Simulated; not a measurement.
```yaml
crystal:
  lattice:
    - [7.01030, 0.00000, 0.00000]
    - [0.00000, 6.64665, 0.00000]
    - [0.00000, 0.00000, 17.98134]
  atoms:
    - { symbol: Zn, position: [0.99216, 0.99379, 0.00327] }
    - { symbol: Se, position: [0.00299, 0.36456, 0.00421] }
    - { symbol: Zn, position: [0.67450, 0.49379, 0.00327] }
    - { symbol: Se, position: [0.66368, 0.86456, 0.00421] }
    - { symbol: Zn, position: [0.49516, 0.99395, 0.11485] }
    - { symbol: Se, position: [0.50263, 0.36668, 0.11485] }
    - { symbol: Zn, position: [0.17151, 0.49395, 0.11485] }
    - { symbol: Se, position: [0.16403, 0.86668, 0.11485] }
    - { symbol: Zn, position: [0.99216, 0.99379, 0.22643] }
    - { symbol: Se, position: [0.00299, 0.36456, 0.22550] }
    - { symbol: Zn, position: [0.67450, 0.49379, 0.22643] }
    - { symbol: Se, position: [0.66368, 0.86456, 0.22550] }
    - { symbol: Cd, position: [0.49341, 0.99476, 0.34871] }
    - { symbol: Se, position: [0.53636, 0.38992, 0.34755] }
    - { symbol: Cd, position: [0.17326, 0.49476, 0.34871] }
    - { symbol: Se, position: [0.13031, 0.88992, 0.34755] }
    - { symbol: Cd, position: [0.98530, 0.99668, 0.48056] }
    - { symbol: Se, position: [0.04236, 0.38871, 0.48266] }
    - { symbol: Cd, position: [0.68137, 0.49668, 0.48056] }
    - { symbol: Se, position: [0.62431, 0.88871, 0.48266] }
    - { symbol: Cd, position: [0.48232, 0.00002, 0.61485] }
    - { symbol: Se, position: [0.54458, 0.39051, 0.61485] }
    - { symbol: Cd, position: [0.18434, 0.50002, 0.61485] }
    - { symbol: Se, position: [0.12209, 0.89051, 0.61485] }
    - { symbol: Cd, position: [0.98530, 0.99668, 0.74914] }
    - { symbol: Se, position: [0.04236, 0.38871, 0.74704] }
    - { symbol: Cd, position: [0.68137, 0.49668, 0.74914] }
    - { symbol: Se, position: [0.62431, 0.88871, 0.74704] }
    - { symbol: Cd, position: [0.49341, 0.99476, 0.88099] }
    - { symbol: Se, position: [0.53636, 0.38992, 0.88215] }
    - { symbol: Cd, position: [0.17326, 0.49476, 0.88099] }
    - { symbol: Se, position: [0.13031, 0.88992, 0.88215] }
```

The numbers are results of PBE (plane waves to 420 eV, PAW), not measurements. No spin–orbit coupling; PBE gaps are too small against experiment. Its k-point mesh 4×4×2, Fermi–Dirac width 0.01 eV.

Q: This cell holds two materials in layers. Name them, and give its gap.

A: A (11-20) superlattice of 3 layers of ZnSe and 5 of CdSe (both in the wurtzite type), in-plane lattice that of ZnSe; the cell holds Zn6Se16Cd10 (ZnSe held in this type, which need not be the stable form).
The strain of bulk CdSe held on this lattice, in plane and along the normal comes out as -7.65 and -7.10 %, then +9.16 %. The PBE gap of the superlattice over the mesh and listed points off it is 0.76 eV.
